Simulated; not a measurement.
Starting structure for a constructed model of the (111) surface of fcc Cu, a pseudomorphic layer of Ir in the other hollow (bottom of the slab: a bare face, its two planes held).

```yaml
crystal:
  lattice:
    - [2.56680, 0.00000, 0.00000]
    - [-1.28340, 2.22291, 0.00000]
    - [0.00000, 0.00000, 29.00000]
  atoms:
    - { symbol: Cu, position: [0.33333, 0.66667, 0.27736] }
    - { symbol: Cu, position: [0.66667, 0.33333, 0.34962] }
    - { symbol: Cu, position: [0.00000, 0.00000, 0.42189] }
    - { symbol: Cu, position: [0.33333, 0.66667, 0.49416] }
    - { symbol: Cu, position: [0.66667, 0.33333, 0.56643] }
    - { symbol: Cu, position: [0.00000, 0.00000, 0.63870] }
    - { symbol: Ir, position: [0.66667, 0.33333, 0.72264] }
```

Method: PBE (plane waves to 420 eV, PAW).

Slab: 7 atoms, 12.9 Å thick at the start with caps and adatoms (thin: gaps and levels are the slab's own); k 17x17x1, smearing 0.1 eV, dipole-corrected; 2 atoms held, the rest relaxed; held to the start's symmetry, so lower structures may exist; no spin, no spin-orbit, no U. Held atoms (counted from 1): 1, 2.

Problem. Which atoms move most when this structure relaxes, how far, and what energy is gained?

Solution. the energy falls by 0.096 eV. In PBE it is, or lies within 0.01 eV a 1x1 cell of, the lowest of the 2 structures of its composition computed so far; subsurface sites and larger cells were not tried. Moves over a fifth of the largest (Å, atoms counted from 1):

```csv
atom,Δx,Δy,Δz
Ir7,0.00,0.00,-0.19
```

Path of the relaxation:

```csv
step,E − E_final (eV),largest force component (eV/Å)
1,0.096,0.768
2,0.003,0.209
3,0.000,0.014
4,0.000,0.014
```
